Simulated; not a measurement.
Ge on the Si site (broken-bond start) in alpha quartz: one set of geometries, relaxed with PBE, evaluated (PAW, plane waves to 420 eV, 500 eV under r2SCAN) with PBE, r2SCAN.

Details: 243-site cell; Γ-point k-points; start: the Si site; started 0.95 Å off site, one bond broken; charged states image-corrected; energies good to tenths of an eV; flagged in the runs: a host whose relaxation on this sampling wasn't shown to rest, a strain field that reaches the edge of the cell, zone-centre sampling.

| quantity | PBE | r2SCAN |
|---|---|---|
| host gap (eV) | 5.68 | (withheld) |
| ε(0/−1) above the VBM (eV) | 5.43 | (withheld) |
| neutral formation energy against germanium, silicon (eV) | 3.72 | (withheld) |
| largest moment on one atom at charge −1 (μB) | 0.16 | (withheld) |

Given the lower rungs, what does r2SCAN give?


- host gap (eV), r2SCAN: 6.32
- ε(0/−1) above the VBM (eV), r2SCAN: 6.08
- neutral formation energy against germanium, silicon (eV), r2SCAN: 3.89
- largest moment on one atom at charge −1 (μB), r2SCAN: 0.17

The program is an electronic-structure code.
